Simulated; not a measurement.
Step 1 of the relaxation of Si vacancy + Si vacancy + Ni interstitial in silicon, charge −2: positions (Å) and forces (eV/Å). Level of theory: PBE, PAW (plane waves to 420 eV). 2×2×2 shifted k-points, no spin polarisation. The relaxation began from the geometry relaxed at the charge before, with small random moves.

```
63
Lattice="10.9400 0.0000 0.0000 0.0000 10.9400 0.0000 0.0000 0.0000 10.9400" Properties=species:S:1:pos:R:3:forces:R:3 pbc="T T T"
Si     0.0506     2.4465     2.4594    0.0735   -0.0457   -0.1515
Si     1.2998     3.9641     3.9589    0.0802    0.0217    0.1084
Si     2.4597     0.0791     2.4073   -0.1854   -0.2155    0.2710
Si     2.4538     2.4542     0.0409   -0.0461   -0.1407    0.1351
Si     3.9727     1.2950     3.9669    0.0100    0.0681   -0.0506
Si     3.9717     3.9587     1.2915    0.0424    0.0973    0.0604
Si    -0.0059    -0.0074     5.4614    0.1598    0.0289    0.0671
Si    -0.0095     2.7083     8.2402    0.1187    0.1617   -0.0041
Si     1.3725     1.3653     6.8470   -0.0668   -0.0289   -0.1048
Si     1.3812     4.0700     9.5990   -0.0468   -0.0810   -0.2456
Si     2.7166    -0.0165     8.2304    0.0053    0.0441    0.3196
Si     2.7131     2.7031     5.4104   -0.0224    0.0454   -0.0238
Si     4.0724     1.3813     9.5969   -0.0630   -0.1157   -0.2068
Si     4.0921     4.0816     6.8006   -0.0850   -0.0468   -0.0097
Si    -0.0017     5.4534    -0.0118    0.0576    0.1893    0.1212
Si    -0.0098     8.2387     2.7063    0.0708    0.1453    0.0975
Si     1.3758     6.8433     1.3659   -0.0598   -0.0966   -0.0447
Si     1.3888     9.5939     4.0715   -0.0322    0.0462   -0.3088
Si     2.7204     5.4097     2.7088   -0.0400   -0.0082   -0.0242
Si     2.7165     8.2356    -0.0197    0.2047    0.0020    0.2307
Si     4.0905     6.8032     4.0907   -0.0888    0.0176   -0.1020
Si     4.0793     9.5954     1.3797   -0.1055   -0.1568   -0.1235
Si     0.0109     5.4263     5.4351   -0.0129    0.1002   -0.0003
Si     0.0696     8.3377     8.3393    0.0234    0.0060   -0.0281
Si     1.3641     6.8706     6.8668   -0.0444   -0.0741    0.0006
Si     1.3186     9.8401     9.8861   -0.0481    0.2536   -0.2466
Si     2.7404     5.4479     8.2022    0.0308    0.1341    0.0436
Si     2.7392     8.2071     5.4531    0.0406    0.0006    0.0965
Si     4.1008     6.8587     9.5695    0.0363   -0.1997   -0.0695
Si     4.0975     9.5705     6.8576    0.0571   -0.0462   -0.1769
Si     5.4668    -0.0055    -0.0054    0.0959    0.0310    0.0149
Si     5.4176     2.7131     2.7118   -0.0352   -0.0432    0.0103
Si     6.8451     1.3698     1.3718   -0.0270   -0.0411   -0.0704
Si     6.8099     4.0792     4.0880    0.0474    0.0029   -0.1149
Si     8.2374    -0.0207     2.7055    0.0229    0.1973    0.2404
Si     8.2450     2.7069    -0.0134    0.0855    0.0620   -0.0092
Si     9.6032     1.3751     4.0725   -0.2235   -0.1160   -0.1402
Si     9.6000     4.0688     1.3743   -0.0974   -0.1525   -0.0496
Si     5.4371     0.0075     5.4372    0.0347   -0.0566    0.0097
Si     5.4539     2.7333     8.2015    0.1501    0.0211    0.0610
Si     6.8763     1.3492     6.8734   -0.0363    0.0601   -0.0600
Si     6.8577     4.0993     9.5683   -0.0697   -0.0569   -0.0486
Si     8.3463     0.0625     8.3383   -0.0647   -0.0542   -0.0634
Si     8.2114     2.7268     5.4463   -0.0047    0.0359    0.2021
Si     9.8687     1.3014     9.8349   -0.0477   -0.0018    0.2592
Si     9.5708     4.0941     6.8569   -0.0093   -0.0282   -0.1526
Si     5.4419     5.4322     0.0052   -0.0246    0.0654   -0.0114
Si     5.4537     8.2007     2.7369    0.1223    0.0326    0.0201
Si     6.8732     6.8661     1.3573   -0.0143   -0.0354    0.0186
Si     6.8550     9.5677     4.0969   -0.0838   -0.0540    0.0412
Si     8.2147     5.4441     2.7302   -0.0323    0.1612    0.0947
Si     8.3430     8.3402     0.0737   -0.0489   -0.0918   -0.0997
Si     9.5775     6.8567     4.0924   -0.0293   -0.1835    0.0311
Si     9.8400     9.8660     1.3097    0.2871   -0.0977   -0.0154
Si     5.4723     5.4661     5.4615    0.0145   -0.0375    0.0518
Si     5.5035     8.2202     8.2144    0.0138    0.0270    0.0750
Si     6.8437     6.8335     6.8351   -0.0229    0.0429    0.0022
Si     6.9009     9.5892     9.5924   -0.0228    0.0369    0.0182
Si     8.2244     5.5013     8.2160    0.0396   -0.0275    0.1090
Si     8.2274     8.2168     5.5024    0.0052    0.0538   -0.0887
Si     9.6009     6.8946     9.5912   -0.0515   -0.0146    0.0349
Si     9.5969     9.5948     6.8880    0.0203   -0.0336    0.0766
Ni     0.6909     0.6461     0.6842   -0.0575    0.1904   -0.0772
```

The cell's energy here lies 0.065 eV above the relaxed end, reached after 4 steps.
